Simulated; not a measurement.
Input:

End structure of a slab of composition WSe2 (6 atoms a cell, 9.6 Å from the lowest to the highest atom), a constructed model, named by its composition alone, at the in-plane lattice given:

```yaml
crystal:
  lattice:
    - [3.35954, 0.00000, 0.00000]
    - [-1.67977, 2.90944, 0.00000]
    - [0.00000, 0.00000, 27.50000]
  atoms:
    - { symbol: W, position: [0.66667, 0.33333, 0.34787] }
    - { symbol: Se, position: [0.33333, 0.66667, 0.28758] }
    - { symbol: Se, position: [0.33333, 0.66667, 0.40803] }
    - { symbol: W, position: [0.33333, 0.66667, 0.57772] }
    - { symbol: Se, position: [0.00000, 0.00000, 0.51750] }
    - { symbol: Se, position: [0.00000, 0.00000, 0.63798] }
```

Set-up: 6 atoms; mesh 9x9x1; 0.025 eV smearing; dipole correction on; all atoms relaxed; symmetry of the start imposed; no spin, no spin-orbit, no U.

Question: Estimate the highest filled level below the top vacuum level that PBE with D3(BJ) dispersion returns for this input.

Answer: 4.75 eV

Question: Give the gap of the slab on its k-mesh at the level PBE with D3(BJ) dispersion.

Answer: 0.99 eV
